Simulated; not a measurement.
## A 2x2 cell of the 1x1 (100) surface of fcc Pd, relaxed from a rattled start

Level of theory: PBE (plane waves to 420 eV, PAW).

Slab: 16 atoms, 5.9 Å thick at the start (thin: gaps and levels are the slab's own); k 5x5x1, smearing 0.1 eV, dipole-corrected; 8 atoms held, the rest relaxed; no symmetry held; no spin, no spin-orbit, no U.

```yaml
work_function_of_the_top_face: 5.08 eV
energy_released_by_relaxation: 0.36 eV
energy_gained_against_the_symmetric_clean_supercell: 0.000 eV
cost: roughly 9 core-minutes
```
